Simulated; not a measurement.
The parent structure is SiO$_{2}$ (space group P4_12_12, No. 92).

```xyz
12
Lattice="5.0828 0.0000 0.0000 0.0000 5.0828 0.0000 0.0000 0.0000 7.0981" Properties=species:S:1:pos:R:3 pbc="T T T"
Si     1.4946     1.4946     0.0000
Si     4.0360     1.0468     5.3235
Si     1.0468     4.0360     1.7745
Si     3.5882     3.5882     3.5490
O      1.2255     0.4771     1.2382
O      3.7669     2.0642     4.0854
O      1.3159     3.0185     0.5363
O      3.8573     4.6056     4.7872
O      4.6056     3.8573     2.3108
O      2.0642     3.7669     3.0127
O      3.0185     1.3159     6.5617
O      0.4771     1.2255     5.8599
```

The values are results of PBE, no spin-orbit coupling, earlier PAW set, not measurements.

Before the change:

| Property | Value |
|---|---|
| Valence-band top at Γ | 0.00, -0.25, -0.25 eV |
| Band gap | 5.52 eV |
| Hole mass | 1.7 mₑ along c, 1.9 mₑ across (at Γ) |
| Shortest interatomic distance | 3.071 bohr |
| Gap character | direct at Γ |

Modification: full substitution O → S; the structure is relaxed again.

Tabulated Pauling electronegativity and covalent radius: O 3.44, 0.66 Å; S 2.58, 1.05 Å.

Problem. Predict the new valence-band top at Γ.

Solution. The valence-band top at Γ (three highest levels, from the VBM) changes from 0.00, -0.25, -0.25 eV to 0.00, -0.58, -0.58 eV.

Problem. How does this affect the band gap?

Solution. The band gap shrinks by 3.293 eV (5.52 eV → 2.22 eV).

Problem. Predict the new hole mass.

Solution. The hole mass changes from 1.7 mₑ along c, 1.9 mₑ across (at Γ) to 0.82 mₑ along c, 0.77 mₑ across (at Γ).

Problem. What happens to the shortest interatomic distance?

Solution. The shortest interatomic distance increases by 0.960 bohr to 4.031 bohr.

Problem. How does this affect the gap character?

Solution. The gap character becomes indirect, Γ → M (base: direct at Γ).

Masses are band curvatures over ±0.01 Å⁻¹ around the edge. No phonon test of stability was made. As relaxed here, SiS2 is a hypothetical phase, not in the database extracts checked.
